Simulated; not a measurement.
Here is the system:

```yaml
crystal:
  lattice:
    - [3.86859, 0.09710, 0.00000]
    - [-1.85020, 3.30174, 0.00000]
    - [0.00000, 0.00000, 4.91668]
  atoms:
    - { symbol: Si, position: [0.68723, 0.33733, 0.25000] }
    - { symbol: Si, position: [0.31277, 0.66267, 0.75000] }
    - { symbol: Ni, position: [0.34585, 0.66992, 0.25000] }
    - { symbol: Ni, position: [0.65415, 0.33008, 0.75000] }
    - { symbol: Ni, position: [0.00000, 0.00000, 0.50000] }
    - { symbol: Ni, position: [0.00000, 0.00000, 0.00000] }
```

No spin polarisation.

All numbers come from an electronic-structure code, PBEsol, PAW, cutoff 420 eV, no spin-orbit coupling. Settings: 14×14×10 k-points, 0.05 eV Fermi–Dirac smearing.

### Question
Predict the band gap, space group and pressure.

### Answer
Band gap: zero
Space group: P2_1/m (No. 11)
Pressure (mean of the normal stresses, compression positive): 0.6 GPa

The cells carry an imposed strain or load. No phonon test of stability was made. The final runs are not spin-polarised. The cell was made from Ni$_{2}$Si (space group P6_3/mmc, No. 194; non-magnetic) by this change: tensor shear ε_xy = +2.51 %.
